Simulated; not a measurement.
Band-edge transport in monolayers: puckered (black-phosphorus-type) monolayer As under two functionals (unnamed code without spin-orbit coupling). The PBE cell:

```xyz
4
Lattice="4.7700 0.0000 0.0000 0.0000 3.6783 0.0000 0.0000 0.0000 18.2807" Properties=species:S:1:pos:R:3 pbc="T T T"
As     2.7279     0.0000    10.3376
As     4.4271     1.8391    10.3376
As     2.0421     0.0000     7.9431
As     0.3429     1.8391     7.9431
```

| Functional | cell relaxed with | band gap | electron conductivity mass | hole conductivity mass |
|---|---|---|---|---|
| PBE | PBE | 0.82 eV | 0.41 mₑ | 0.180 mₑ |
| HSE06 | PBE | (withheld) | (withheld) | (withheld) |

Problem. Given the cheaper levels, estimate the HSE06 row.

Solution. 
- HSE06, band gap: 1.39 eV
- HSE06, electron conductivity mass: 0.44 mₑ
- HSE06, hole conductivity mass: 0.190 mₑ

For the band gap, PBE gives 0.82 eV and HSE06 1.39 eV: PBE lies 41 % below.

Masses are for dilute carriers at 300 K, harmonic means over directions unless an axis is named. Spin-orbit coupling is left out.
